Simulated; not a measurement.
Consider GaN in the zinc blende structure (space group F-43m, No. 216; a = 4.498 Å).

Perturbation: In replaces 75.0 % of the Ga, ordered in a cell of 8 atoms (starting symmetry P-4m2) and fully relaxed.

The other end (x = 1) is InN in the zinc blende structure (space group F-43m, No. 216): 15.62 Å³/atom, gap zero with r2SCAN (which underestimates gaps; InN is in fact a narrow-gap semiconductor); this end may not be an ambient phase.

Levels (PAW): r2SCAN (500 eV, without spin-orbit coupling); HSE06 (420 eV, scalar-relativistic without spin-orbit coupling).

The geometry is relaxed with r2SCAN.

- r2SCAN band gap = 0.19 eV

With HSE06 at the same geometry, the band gap grows by 0.666 eV, from 0.19 eV to 0.85 eV.

Single points use the geometry relaxed with r2SCAN. These are small ordered cells, not random alloys; other orderings at the same x differ. Whether these cells are dynamically stable was not tested. All final runs are without spin polarisation. This is not the structure that GaN has at room temperature and ambient pressure. This is not the structure that InN has at room temperature and ambient pressure. The zero or small gap of In3GaN4 and InN can change with the level of theory.
